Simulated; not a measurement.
Starting geometry of a relaxation of a model of amorphous Ge-Sb-Te (Ge$_{8}$Sb$_{16}$Te$_{32}$), as a machine-learned potential (CHGNet) and a short ab initio anneal left it, thermal displacements included (the thermostat lags, so the frame can be far hotter than the set 300 K). It is a model cell: composition and starting density were chosen by hand, and all elements were melted together.

```
CELL_PARAMETERS angstrom
     12.20797     0.00000     0.00000
      0.00000    12.20797     0.00000
      0.00000     0.00000    12.20797
ATOMIC_POSITIONS crystal
  Ge 0.52496 0.55230 0.68889
  Ge 0.80815 0.49150 0.57656
  Ge 0.18952 0.29799 0.47757
  Ge 0.85274 0.48116 0.06235
  Ge 0.12202 0.39886 0.84649
  Ge 0.50941 0.60123 0.99324
  Ge 0.76301 0.94954 0.85640
  Ge 0.78499 0.58029 0.35035
  Sb 0.43710 0.20201 0.62308
  Sb 0.50519 0.14143 0.11730
  Sb 0.18105 0.98060 0.56502
  Sb 0.40991 0.75070 0.28819
  Sb 0.33663 0.01462 0.82618
  Sb 0.96755 0.89019 0.18513
  Sb 0.21644 0.60152 0.48600
  Sb 0.62221 0.33168 0.92831
  Sb 0.49570 0.92502 0.62650
  Sb 0.30652 0.42527 0.20347
  Sb 0.23007 0.03649 0.15897
  Sb 0.65694 0.88614 0.23343
  Sb 0.85287 0.11061 0.43861
  Sb 0.78236 0.75166 0.73255
  Sb 0.94952 0.17728 0.10405
  Sb 0.02050 0.47581 0.39181
  Te 0.99406 0.67309 0.63260
  Te 0.39434 0.22692 0.39081
  Te 0.96886 0.34849 0.57995
  Te 0.61539 0.34971 0.65037
  Te 0.17427 0.77876 0.34492
  Te 0.09110 0.95832 0.97983
  Te 0.54643 0.84371 0.84730
  Te 0.04146 0.60309 0.85237
  Te 0.45443 0.96563 0.38163
  Te 0.44016 0.53110 0.44635
  Te 0.18566 0.15972 0.70053
  Te 0.67304 0.08481 0.61434
  Te 0.54842 0.38174 0.16892
  Te 0.31238 0.23666 0.03192
  Te 0.98144 0.65563 0.18164
  Te 0.06073 0.40009 0.07585
  Te 0.34170 0.70692 0.66682
  Te 0.39348 0.42420 0.84569
  Te 0.63541 0.71183 0.54675
  Te 0.78501 0.83093 0.03392
  Te 0.73477 0.12939 0.20874
  Te 0.62432 0.64717 0.20053
  Te 0.71159 0.56656 0.85214
  Te 0.11319 0.13381 0.34433
  Te 0.84585 0.36060 0.25988
  Te 0.57281 0.10129 0.87397
  Te 0.18570 0.83861 0.77434
  Te 0.84620 0.86825 0.40729
  Te 0.96439 0.05961 0.65347
  Te 0.44274 0.89016 0.08896
  Te 0.87669 0.24767 0.90185
  Te 0.28079 0.60387 0.07499
```

These are PBE-D3(BJ), scalar-relativistic without spin-orbit coupling, PAW (unnamed code default set, large-core Te) (plane waves to 420 eV) values and carry that method's errors. Sampling: one k-point at (1/4, 1/4, 1/4); Fermi-Dirac width 0.05 eV; no spin polarisation. The cell may change its volume, not its shape.

Cut-offs for bonds: Ge-Ge 2.85 Å, Ge-Sb 3.11 Å, Ge-Te 3.04 Å, Sb-Sb 3.34 Å, Sb-Te 3.40 Å, Te-Te 3.31 Å.

### Question
What does the relaxation do?

### Answer
The energy falls by 118 meV/atom in 50 steps, and the largest force component goes from 1.16 to 0.029 eV/Å. The calculation finished and met its thresholds. The volume changes by -2.0 %, to 1783.1 Å³ (the energy change holds a step of up to some meV/atom where a fresh plane-wave basis is taken at the new cell). Stress components of up to 0.8 GPa stay. Mean coordination at one set of cut-offs (metal atoms count anions alone where O, N, F or Cl are present): Ge 2.88 to 3.00, Sb 4.62 to 4.62, Te 3.34 to 3.25.

### Question
Which 12 atoms move most, and how (Å, apart from the cell's own change and a common shift)?

### Answer

| atom | dx | dy | dz |
|---|---|---|---|
| Sb22 | 0.04 | 2.00 | -0.53 |
| Te49 | -0.95 | 1.35 | 0.84 |
| Ge8 | 1.27 | 0.84 | 0.51 |
| Sb24 | -0.69 | -1.27 | 0.16 |
| Te34 | -1.36 | 0.05 | -0.49 |
| Sb15 | -1.24 | 0.15 | 0.61 |
| Te25 | -0.38 | 0.64 | 1.00 |
| Sb17 | -0.33 | -0.95 | -0.71 |
| Te40 | -0.10 | -0.09 | 1.22 |
| Ge2 | 0.13 | 1.06 | 0.58 |
| Te36 | -0.49 | -0.67 | -0.89 |
| Sb12 | -1.12 | -0.30 | -0.34 |
